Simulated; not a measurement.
Start of a relaxation of MnP-type NiSi (0 0 1) on wurtzite GaN (1 0 0) (film strained to the substrate, faces as cut), prepared with a machine-learned potential:

```xyz
36
Lattice="5.2431 0.0000 -0.0034 0.0000 3.2185 0.0078 1.2922 -1.5421 27.0070" Properties=species:S:1:pos:R:3 pbc="T T T"
Ga     2.5148     1.5783     2.0514
Ga     5.2487    -0.0428     1.2426
N      4.5039     1.5678     2.1049
N      1.8625    -0.0309     1.2689
Ga     2.5770    -0.0320     4.8689
Ga     5.2113     1.5777     3.9623
N      4.5550    -0.0341     4.8799
N      1.9284     1.5792     3.9822
Ga     2.5911     1.5658     7.6523
Ga     5.2113    -0.0390     6.7341
N      4.5595     1.5682     7.6570
N      1.9375    -0.0407     6.7369
Ga     2.5928    -0.0533    10.4187
Ga     5.2053     1.5655     9.5164
N      4.5553    -0.0441    10.4153
N      1.9358     1.5595     9.5082
Ga     2.5989     1.5213    13.2144
Ga     5.1501    -0.0349    12.3308
N      4.4933     1.5836    13.1361
N      1.8935    -0.0798    12.2621
Ni     4.7805    -0.9486    17.9740
Ni     2.1193     2.2860    17.3573
Ni     2.4179     0.6875    15.4046
Ni     4.8996     0.6589    20.1425
Si     3.9134     2.3085    15.7295
Si     1.2459    -0.9519    19.5075
Si     3.1675     0.6625    18.6327
Si     5.7375     0.6719    16.5029
Ni     4.7398    -0.9538    23.6403
Ni     2.1790    -0.9628    23.0093
Ni     2.2715     0.6566    20.8617
Ni     5.0760     0.6631    25.5901
Si     3.8761    -0.9545    21.4771
Si     1.2846    -0.9489    25.2446
Si     3.1134     0.6477    24.5083
Si     5.7988     0.6535    22.3955
```

All values below come from PBE (plane waves to 420 eV, PAW). No spin–orbit coupling; the runs are not spin-polarised. Its k-point mesh 6×10×1, Fermi–Dirac width 0.05 eV.

Held fixed: cell quantities a, b, gamma; free forces relaxed under 0.04 eV/Å.

Q: What does it relax into, and how much energy is released?

A: The energy falls by 2.620 eV, and the end has space group P1.

```xyz
36
Lattice="5.2426 0.0008 0.0709 0.0005 3.2176 -0.0738 1.6745 -2.2248 26.3295" Properties=species:S:1:pos:R:3 pbc="T T T"
Ga     2.8743     1.2622     1.7812
Ga     5.5230    -0.3128     0.9443
N      4.8559     1.3152     1.8602
N      2.2367    -0.3727     0.9159
Ga     2.8563    -0.2646     4.6250
Ga     5.4934     1.3377     3.7149
N      4.8310    -0.2512     4.6769
N      2.2222     1.3207     3.6680
Ga     2.8242     1.4137     7.3749
Ga     5.4569    -0.2123     6.5314
N      4.7993     1.4177     7.4273
N      2.1889    -0.2170     6.4903
Ga     2.7950    -0.1293    10.1917
Ga     5.4227     1.4600     9.2839
N      4.7636    -0.1271    10.2573
N      2.1550     1.4582     9.2373
Ga     2.6594     1.5457    12.9939
Ga     5.3776    -0.0833    12.1216
N      4.7457     1.5468    12.9915
N      2.0970    -0.0860    12.0426
Ni     4.9110    -1.5695    17.5699
Ni     2.2901     1.6370    16.8793
Ni     2.7731    -0.0125    15.0893
Ni     4.9421     0.0975    19.7578
Si     4.4430     1.5894    14.7869
Si     1.3433    -1.5292    19.0564
Si     3.2830     0.0564    18.1742
Si     5.9255     0.0069    16.1323
Ni     4.8196    -1.4062    23.3332
Ni     2.2137    -1.4741    22.6485
Ni     2.3069     0.1086    20.3981
Ni     4.8574     0.3862    25.4581
Si     3.9257    -1.4804    21.1359
Si     1.2028    -1.2629    24.8622
Si     3.1758     0.1669    24.0055
Si     5.8338     0.1499    21.9827
```
